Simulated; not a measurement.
**What uniaxial strain ε_xx = +1.80 % does to ZnO**

Consider ZnO in the wurtzite structure (space group P6_3mc, No. 186; a = 3.279 Å, c = 5.294 Å). Axes: x lies along a and z along c of the hexagonal cell.

Modification: the cell is stretched by 1.80 % along x with no lateral relaxation; the atoms relax in the strained cell.

Level of theory: DFT with PBE, PAW potentials and a 420 eV plane-wave cutoff, without spin-orbit coupling. Settings: 12×12×6 k-points, 0.05 eV Fermi–Dirac smearing.

The volume per atom rises by 0.22 Å³ to 12.55 Å³ and the space group goes from P6_3mc (No. 186) to Cmc2_1 (No. 36). The shortest interatomic distance goes up by 0.012 Å to 2.011 Å and the energy rises by 2.3 meV/atom. The pressure (mean of the normal stresses, compression positive) goes from zero to -2.24 GPa and the band gap falls by 0.037 eV, from 0.74 eV to 0.71 eV. The gap character remains direct at Γ and the electron mass goes from 0.14 mₑ (at Γ) to 0.13 mₑ (at Γ). The valence-band top at Γ (three highest levels, from the VBM) goes from 0.00, 0.00, -0.08 eV to 0.00, -0.04, -0.09 eV and the stress (xx, yy, zz, yz, xz, xy; compression positive) comes out as (-3.32, -1.83, -1.58, 0.00, 0.00, 0.00) GPa.

Final structure:

```xyz
4
Lattice="3.3385 0.0000 0.0000 -1.6693 2.8401 0.0000 0.0000 0.0000 5.2937" Properties=species:S:1:pos:R:3 pbc="T T T"
Zn     0.0000     1.8874     0.0022
Zn     1.6693     0.9527     2.6490
O      0.0000     1.8831     2.0200
O      1.6693     0.9570     4.6669
```

Cost of the whole job for the changed cell (relaxation, final SCF and bands): around 70 core-seconds (rough).

Masses are band curvatures over ±0.01 Å⁻¹ around the edge. Stability against distortions was not tested. Labels are those of the standard path for the cell's own space group.
